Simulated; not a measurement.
Mg2Ge: strain along the normal

Mg2Ge (antifluorite, Fm-3m, 22.064 Å³/atom at rest) under an equal strain ε in the (001) plane with the normal axis free, as in a coherent film. PBE in a plane-wave DFT program (PAW, default set), 420 eV, 9×9×9 Γ-centred mesh, Fermi-Dirac smearing 0.05 eV; ions are relaxed within the symmetry of each cell.

Here s stands for strain and y for normal strain.

| strain (%) | normal strain (%) |
|---|---|
| -3.00 | ? |
| -1.50 | 0.61 |
| -1.00 | 0.40 |
| -0.50 | 0.20 |
| 0.00 | 0.00 |
| 0.50 | -0.19 |
| 1.00 | -0.38 |
| 1.50 | -0.57 |

Taking a straight line for y over the 7 complete rows: Means: s 0, y 0.010. About the means, the sum of products is -2.7450 and the sum of squares of s is 7.0000; the slope is their ratio. Least squares gives y = 0.010 - 0.3921·s. Residuals (row less fit): 0.012, -0.002, -0.006, -0.010, -0.004, 0.002, 0.008; standard error 0.009 (degrees of freedom: 5). The slope, -0.39 ± 0.00, is the elastic response of the normal axis, −2C12/C11 for this plane.

Q: Estimate the missing y (s = -3.00); what did the run itself give?

A: y = 0.010 - 0.3921 × (-3.0) = 1.186%. The calculation gives 1.26%, 0.074% above the prediction (4.0 % of the range of y in the table). The row lies outside the fitted rows, so this is an extrapolation. From the scatter of the fitted rows alone, a prediction at this place has a standard error of 0.013%, so the miss is 5.7 times that.

One order more, fitted to all 13 runs of the series, follows each within 0.01, so the miss is the next term of a smooth law. This level leaves no gap over 0.05 eV at strain -3.00, where the mesh may be coarse. Rows are the converged runs of the series near zero and its far end; series whose fitted rows scatter by over a few per cent of the range, as at a crossing or softening among them, aren't shown in this form. Most that stay on the fit to the last digits aren't either.
